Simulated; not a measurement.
# CdCO3 (R-3c, No. 167): c axis length by level of theory

No measured value is used here.

Task: Put these levels in order of the c axis length that they give for CdCO3 (R-3c, No. 167), smallest first: PBE-D3(BJ), PBEsol, r²SCAN+rVV10.

Result: r²SCAN+rVV10 (16.112 Å), PBEsol (16.188 Å), PBE-D3(BJ) (16.326 Å)

The program's density-functional and Hartree–Fock values are scalar-relativistic unless marked +SOC, with PAW data made under PBE.
